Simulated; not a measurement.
Defect: Nb vacancy in bcc Nb, neutral cell. The step: a nearby Nb atom hops onto the vacant site; the atom moves 2.71 Å along (-0.47, -0.47, 0.48) of the unit cell; the moving atom starts with neighbours Nb at 2.83, 4 Nb at 2.87, Nb at 2.88, Nb at 2.94, 2 Nb at 3.22, Nb at 3.26, 3 Nb at 3.36 Å and ends with Nb at 2.83, 4 Nb at 2.87, Nb at 2.89, Nb at 2.94, 2 Nb at 3.21, Nb at 3.27, 3 Nb at 3.36 Å. A PBE band (plane-wave PAW, a 2×2×3 k-point mesh shifted by half a step, 36 host sites, 32 SCF runs with any check of the saddle's order, static, no finite-size correction) gives a forward barrier of 0.44 eV. The saddle point's order was not checked, and it lies on a symmetry element of the cell, where a band can be held. Forms of the defect that were not tried may lie lower.

Single points at the band's start and saddle point can refine it. Rough cost of one point, in units of the band's mean SCF on the same machine:

```tsv
Level	Cost of one point
PBE, a 3×3×4 k-point mesh shifted by half a step	about 3
r2SCAN at 500 eV, a 2×2×3 k-point mesh shifted by half a step	about 2
```

Which of these move the barrier by more than 0.1 eV, and how far does each move it?

PBE, a 3×3×4 k-point mesh shifted by half a step: +0.15 eV; r2SCAN at 500 eV, a 2×2×3 k-point mesh shifted by half a step: -0.03 eV. Each functional is compared with PBE at the same k-points.

The program is a first-principles code.
